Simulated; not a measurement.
The parent structure is GaN in the zinc blende structure (space group F-43m, No. 216; a = 4.498 Å).

One thing is altered: B replaces 25.0 % of the Ga, ordered in a cell of 8 atoms (starting symmetry P-4m2) and fully relaxed.

The other end (x = 1) is BN in the zinc blende structure (space group F-43m, No. 216): 5.88 Å³/atom, gap 4.99 eV.

Levels (PAW, earlier PAW set): r2SCAN (500 eV, no spin-orbit coupling); HSE06 (420 eV, without spin-orbit coupling).

The geometry is relaxed with r2SCAN.

```
Quantity          Result
---------------  -------
r2SCAN band gap  2.86 eV
```

What does HSE06 give at this geometry for the band gap?

The band gap goes up by 0.891 eV to 3.76 eV.

Single points use the geometry relaxed with r2SCAN. Each cell is one ordered arrangement of few atoms, which overstates ordering effects compared with a random alloy. No phonon test of stability was made. This is not the structure that GaN has at room temperature and ambient pressure.
